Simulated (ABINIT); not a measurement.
ABINIT run on SiSe₂ (Ibam, 6 atoms in the cell): self-consistent single point.

Level of theory: PBE, norm-conserving pseudopotentials (PseudoDojo nc-sr-05 PBE standard) (plane waves; ABINIT).

The change in words: lattice scaled by 0.98. Reference geometry:
```yaml
crystal:
  lattice:
    - [-3.37207, 4.77154, 2.96496]
    - [3.37207, -4.77154, 2.96496]
    - [3.37207, 4.77154, -2.96496]
  atoms:
    - { symbol: Si, position: [0.75000, 0.75000, 0.00000] }
    - { symbol: Si, position: [0.25000, 0.25000, 0.00000] }
    - { symbol: Se, position: [0.37364, 0.68927, 0.06291] }
    - { symbol: Se, position: [0.62636, 0.31073, 0.93709] }
    - { symbol: Se, position: [0.12636, 0.18927, 0.31563] }
    - { symbol: Se, position: [0.87364, 0.81073, 0.68437] }
```

Reference input (self-consistent single point, DFT, PBE, plane waves, norm-conserving pseudopotentials (PseudoDojo nc-sr-05 PBE standard)): pseudos = [Si.upf, Se.upf]; ecut = 1170 eV; occopt = 1; ngkpt = 3 3 3; nshiftk = 1; shiftk = 0 0 0; potentials = PseudoDojo nc-sr-05 PBE standard; nband = 39; kptopt = 1; nstep = 100; tolvrs = 1e-10. This run's input differs from it in these lines:

```diff
@@ -5,5 +5,5 @@
 rprim
-        -3.3720650000    4.7715450000    2.9649570000
-         3.3720650000   -4.7715450000    2.9649570000
-         3.3720650000    4.7715450000   -2.9649570000
+        -3.3046240000    4.6761140000    2.9056580000
+         3.3046240000   -4.6761140000    2.9056580000
+         3.3046240000    4.6761140000   -2.9056580000
 natom 6
@@ -13,8 +13,8 @@
 xcart
-         0.0000000000   -0.0000000000    8.4044350519
-         0.0000000000   -0.0000000000    2.8014783506
-         2.4121626155   -2.2787543143    5.6029567013
-         3.9601167090   11.2956675557    0.0000000000
-         2.4121626155    2.2787543143    0.0000000000
-         3.9601167090    6.7381589270    5.6029567013
+         0.0000000000    0.0000000000    8.2363467477
+         0.0000000000    0.0000000000    2.7454489159
+         2.3639195778   -2.2331791803    5.4908978318
+         3.8809147271   11.0697539678    0.0000000000
+         2.3639195778    2.2331791803    0.0000000000
+         3.8809147271    6.6033956072    5.4908978318
 ecut 1170 eV
```

Log, with long lists cut:

```
--- !BeginCycle
solver: {iscf: 7, nstep: 100, nline: 4, wfoptalg: 0, }
tolerances: {tolvrs: 1.00E-10, }
...

     iter   Etot(hartree)      deltaE(h)  residm     vres2
 ETOT  1  -484.20856090685    -4.842E+02 2.048E+00 2.415E+03
 ETOT  2  -492.93715597371    -8.729E+00 4.529E-02 5.188E+03
 ETOT  3  -493.38672963947    -4.496E-01 1.965E-02 9.668E+02
 ETOT  4  -493.45386556450    -6.714E-02 2.961E-03 3.919E+02
 ETOT  5  -493.49759625186    -4.373E-02 2.447E-03 8.940E+00
   [... 6 lines left out ...]
 ETOT 12  -493.49861259455    -1.597E-11 1.732E-04 3.395E-08
 ETOT 13  -493.49861259455    -6.310E-12 4.138E-05 2.749E-09
 ETOT 14  -493.49861259455     2.842E-13 1.364E-04 2.235E-10
 ETOT 15  -493.49861259455     3.183E-12 3.260E-05 1.294E-11
 At SCF step   15       vres2   =  1.29E-11 < tolvrs=  1.00E-10 =>converged.

 Cartesian components of stress tensor (hartree/bohr^3)
  sigma(1 1)= -1.25841442E-04  sigma(3 2)=  0.00000000E+00
  sigma(2 2)= -1.21512999E-04  sigma(3 1)=  0.00000000E+00
  sigma(3 3)= -1.67421954E-04  sigma(2 1)=  0.00000000E+00

 ----iterations are completed or convergence reached----

 reduced coordinates (array xred) for    6 atoms
       0.749999997812      0.749999997812      0.000000000000
       0.249999997812      0.249999997812      0.000000000000
       0.373639998365      0.689269998079      0.062910000820
       0.626359997259      0.310729997545      0.937089999180
       0.126359997259      0.189269998079      0.315629999714
       0.873639998365      0.810729997545      0.684370000286
 cartesian forces (eV/Angstrom) at end:
   [... lines left out ...]
 Fermi (or HOMO) energy (hartree) =   0.04519   Average Vxc (hartree)=  -0.30172
   [... lines left out ...]
total_energy        : -4.93498612594548E+02
total_energy_eV     : -1.34287801816877E+04
band_energy         : -7.23127471300676E+01
...

-Cartesian components of stress tensor (GPa)         [Pressure=  4.0677E+00 GPa]
- sigma(1 1)= -3.70238241E+00  sigma(3 2)=  0.00000000E+00
- sigma(2 2)= -3.57503524E+00  sigma(3 1)=  0.00000000E+00
- sigma(3 3)= -4.92572312E+00  sigma(2 1)=  0.00000000E+00

 Calculation completed.
```

The run converged in 15 iterations. Against the reference run the free energy rises by 26.4 meV/atom, the pressure goes from 0.62 to 4.07 GPa, the largest force goes from 0.081 to 0.965 eV/Å and the gap on the mesh goes from 2.204 to 2.304 eV.

The starting cell comes from a database of computed structures (which also holds hypothetical and non-ambient phases and stackings), without a prior relaxation at this level. Its lattice was rescaled by a random factor within 2.5 % of one. For this run, on top of that: lattice scaled by 0.98. With a pressure of about 4 GPa the cell is away from its equilibrium volume at this level.

Cost on one core of a shared machine: roughly 10 min.
